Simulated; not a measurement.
Base system: SiC in the zinc blende structure (space group F-43m, No. 216; a = 4.380 Å). Axes: x, y, z lie along the cube axes.

Computed with PBE, no spin-orbit coupling.

A first run, uniaxial strain ε_xx = +1.05 %, gives secant values C11 ≈ 380 GPa and C12 ≈ 120 GPa from its stress. A second run applies biaxial strain +1.26 %, plane normal [001], relaxed out of plane.

Question: What does linear elasticity predict for −ε⊥/ε∥ in the second run, and what does the run give?

Answer: Linear elasticity: 2 C12/C11 = 0.63. The run gives 0.67; any difference comes from nonlinear terms at these strains and numerical noise.

Stability against distortions was not tested.
